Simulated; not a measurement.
## The (10-1) surface of monoclinic HfO2 in its 1x1 cell (cut with top plane Hf + O, bottom plane Hf + O), relaxed from an ideal cut (the real face may reconstruct), outermost plane spacing 0.16 Å in the ideal cut (one of several cuts of this face), with 1 Hf a cell over the bulk's ratio (in the relaxation O ended outermost)

Computed with PBE (plane waves to 420 eV, PAW).

Set-up: 34 atoms, Hf12O22, 10.6 Å thick at the start; mesh 5x4x1; 0.025 eV smearing; dipole correction on; all atoms relaxed; held to the start's symmetry, so lower structures may exist; no spin, no spin-orbit, no U.

```yaml
ionisation potential (bulk valence edge below the top vacuum level): 7.71 eV
electron affinity (the ionisation potential less the bulk band gap): 3.67 eV
energy_released_by_relaxation: 2.12 eV
cost: around 19 core-minutes (rough)
```
